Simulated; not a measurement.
Base system: InP in the zinc blende structure (space group F-43m, No. 216).

```
CELL_PARAMETERS angstrom
      0.00000     2.97977     2.97977
      2.97977     0.00000     2.97977
      2.97977     2.97977     0.00000
ATOMIC_POSITIONS crystal
  P  0.75000 0.75000 0.75000
  In 0.00000 0.00000 0.00000
```

All numbers come from plane-wave PAW DFT at the PBE level (unnamed code 420 eV), scalar-relativistic without spin-orbit coupling.

Carriers are added at fixed cell with a uniform background; the Fermi–Dirac width is that of 300 K.

One change was made to it. Results:

The gap between the host's bands increases by 0.14 eV (0.44 eV → 0.58 eV); the Fermi level relative to the doped band's edge (positive inside the band; to 0.05 eV) comes out as +0.70 eV; the gap character is still direct at Γ.

Task: Name the change that was made.
A. holes 7.0×10^21 cm⁻³
B. electrons 7.0×10^21 cm⁻³
C. holes 1.0×10^22 cm⁻³
D. electrons 1.0×10^21 cm⁻³
E. holes 1.0×10^21 cm⁻³

Result: A, holes 7.0×10^21 cm⁻³. For comparison, the gap between the host's bands in the other runs: electrons 1.0×10^21 cm⁻³ gives 0.43 eV; holes 1.0×10^21 cm⁻³ gives 0.46 eV; electrons 7.0×10^21 cm⁻³ gives 0.37 eV; holes 1.0×10^22 cm⁻³ gives 0.64 eV.

Charged cell with a jellium background: band edges are those of the host's band count, energies are not comparable with the neutral cell, and many-body gap narrowing is missing. Semilocal Kohn–Sham gaps tend to fall short of experiment. Relaxations started from symmetric cells, and stability against distortions was not tested.
